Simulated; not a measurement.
O on the 1x1 (101) surface of anatase TiO2 (cut with top plane O), one in a 2x1 cell, started at the site 'over Ti at depth 0.9 Å'

Host crystal: anatase TiO2, with a band gap (PBE, scalar-relativistic without spin-orbit coupling).

Calculation: HSE06, at the PBE geometry (plane waves to 420 eV, PAW).

Set-up: 37 atoms, 9.4 Å thick at the start under the adsorbate (thin: gaps and levels are the slab's own); mesh 2x3x1; 0.01 eV smearing; dipole correction on; single point; no symmetry held, on the structure that PBE left; spin-polarised, ending with about 2.0 μB a cell; orders that need a larger cell were not tried, no spin-orbit, no U, no dispersion correction. The program's check for a lower electronic state was not made. It is one chosen start: the O atom keeps two unpaired spins and has formed no O–O bond. A spin-paired peroxo with a surface O is expected to lie lower, so the adsorption energy is that of a higher, weakly bound state, not of the most stable O on this surface.

| Property | Value |
|---|---|
| adsorption energy against ½ O2(g) at the same level | 2.43 eV |
| gap of the slab on its k-mesh | 2.56 eV |
| highest filled level below the top vacuum level | 8.69 eV |
| change of the step from the bottom to the top vacuum level, against the clean slab | 0.14 eV |
| height of the binding atom over the mean of the host atoms within 0.3 Å of the top one | 1.027 Å |
| magnetic moment of the cell | 2.00 μB |
| nearest host atoms of the binding atom | Ti at 1.99 Å, O at 2.20 Å, O at 2.25 Å |
| note | in the relaxation the adsorbate left its starting site by 0.7 Å |

A negative adsorption energy means that the adsorbate is more stable on the surface than in its reference.
